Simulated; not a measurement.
# TiS2: point defects

Consider a 27-atom supercell of TiS$_{2}$ in the CdI2 type structure (space group P-3m1, No. 164; a = 3.2980 Å, c = 5.3401 Å; layered, stacked along the Cartesian z axis) at its relaxed geometry.

One neutral defect a cell, atoms relaxed at fixed cell.

Calculations: PBEsol-D3(BJ), PAW, 420 eV (no spin-orbit coupling).

```json
[
 {"variant": "perfect supercell", "pressure": "0.0 GPa", "largest displacement of a host atom from its site in the perfect cell": "–"},
 {"variant": "Mg on a Ti site, symmetric start", "pressure": "0.9 GPa", "largest displacement of a host atom from its site in the perfect cell": "0.12 Å"},
 {"variant": "S vacancy", "pressure": "0.9 GPa", "largest displacement of a host atom from its site in the perfect cell": "0.29 Å"},
 {"variant": "Li interstitial (started 2.08 Å from the nearest host atom)", "pressure": "___", "largest displacement of a host atom from its site in the perfect cell": "___"}
]
```

Q: What belongs in the blanks?

A: 
- Li interstitial (started 2.08 Å from the nearest host atom), pressure: 1.6 GPa
- Li interstitial (started 2.08 Å from the nearest host atom), largest displacement of a host atom from its site in the perfect cell: 0.08 Å

In so small a cell the defect repeats every few ångströms: this is an ordered compound, not a dilute defect. Defects with a symmetric start kept the site's symmetry and may sit on a saddle; the others started slightly shaken. All final runs are without spin polarisation.
